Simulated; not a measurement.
```yaml
crystal:
  lattice:
    - [4.02460, 0.00000, 0.00000]
    - [0.00000, 4.02460, 0.00000]
    - [0.00000, 0.00000, 33.82572]
  atoms:
    - { symbol: Pb, position: [0.00000, 0.00000, 0.99934] }
    - { symbol: O, position: [0.50000, 0.50000, 0.99994] }
    - { symbol: Zr, position: [0.50000, 0.50000, 0.06374] }
    - { symbol: O, position: [0.50000, 0.00000, 0.06377] }
    - { symbol: O, position: [0.00000, 0.50000, 0.06377] }
    - { symbol: Pb, position: [0.00000, 0.00000, 0.12665] }
    - { symbol: O, position: [0.50000, 0.50000, 0.12683] }
    - { symbol: Zr, position: [0.50000, 0.50000, 0.19046] }
    - { symbol: O, position: [0.50000, 0.00000, 0.19043] }
    - { symbol: O, position: [0.00000, 0.50000, 0.19043] }
    - { symbol: Pb, position: [0.00000, 0.00000, 0.25394] }
    - { symbol: O, position: [0.50000, 0.50000, 0.25394] }
    - { symbol: Zr, position: [0.50000, 0.50000, 0.31741] }
    - { symbol: O, position: [0.50000, 0.00000, 0.31744] }
    - { symbol: O, position: [0.00000, 0.50000, 0.31744] }
    - { symbol: Pb, position: [0.00000, 0.00000, 0.38122] }
    - { symbol: O, position: [0.50000, 0.50000, 0.38104] }
    - { symbol: Zr, position: [0.50000, 0.50000, 0.44414] }
    - { symbol: O, position: [0.50000, 0.00000, 0.44410] }
    - { symbol: O, position: [0.00000, 0.50000, 0.44410] }
    - { symbol: Pb, position: [0.00000, 0.00000, 0.50853] }
    - { symbol: O, position: [0.50000, 0.50000, 0.50793] }
    - { symbol: Sn, position: [0.50000, 0.50000, 0.56945] }
    - { symbol: O, position: [0.50000, 0.00000, 0.57054] }
    - { symbol: O, position: [0.00000, 0.50000, 0.57054] }
    - { symbol: Sr, position: [0.00000, 0.00000, 0.63136] }
    - { symbol: O, position: [0.50000, 0.50000, 0.63105] }
    - { symbol: Sn, position: [0.50000, 0.50000, 0.69249] }
    - { symbol: O, position: [0.50000, 0.00000, 0.69254] }
    - { symbol: O, position: [0.00000, 0.50000, 0.69254] }
    - { symbol: Sr, position: [0.00000, 0.00000, 0.75394] }
    - { symbol: O, position: [0.50000, 0.50000, 0.75394] }
    - { symbol: Sn, position: [0.50000, 0.50000, 0.81539] }
    - { symbol: O, position: [0.50000, 0.00000, 0.81533] }
    - { symbol: O, position: [0.00000, 0.50000, 0.81533] }
    - { symbol: Sr, position: [0.00000, 0.00000, 0.87651] }
    - { symbol: O, position: [0.50000, 0.50000, 0.87682] }
    - { symbol: Sn, position: [0.50000, 0.50000, 0.93842] }
    - { symbol: O, position: [0.50000, 0.00000, 0.93733] }
    - { symbol: O, position: [0.00000, 0.50000, 0.93733] }
```

Values marked by level come from PBE (plane waves to 420 eV, PAW); HSE06 (plane waves to 420 eV, PAW). Geometries and values that name no level are of the first. Scalar-relativistic, without spin–orbit coupling; with elements this heavy it can move edges by tenths of an eV. Its k-point mesh 6×6×1, Fermi–Dirac width 0.01 eV. HSE06 ran on meshes of its own (5×5×5); its edges and gaps are taken over the mesh and over extra points off it, mostly where PBE has its edges.

Q: This cell holds two materials in layers. Name them, and give its gap and the valence-band offset between them.

A: A (001) superlattice of 4 unit cells of PbZrO3 and 4 of SrSnO3 (both in the cubic perovskite type), in-plane lattice that of KTaO3; the first cation plane of SrSnO3 is replaced by that of PbZrO3, so both interfaces are alike; the cell holds Pb5O24Zr4Sn4Sr3 (PbZrO3 and SrSnO3 held in this type, which need not be the stable form; untilted and non-polar, as the cell's symmetry holds it, where a distortion can lie lower). Offsets are the edge of SrSnO3 less that of PbZrO3.
```
Item                                                                                       Value
-------------------------------------------------------------------------  ---------------------
strain of bulk SrSnO3 held on this lattice, in plane and along the normal  -2.01 %, then +1.18 %
PBE gap of the superlattice over the mesh and listed points off it                       1.71 eV
valence offset, SrSnO3 less PbZrO3 (PBE)                                                -0.06 eV
valence offset, SrSnO3 less PbZrO3 (HSE06 edges on the PBE line-up)                     -0.51 eV
```
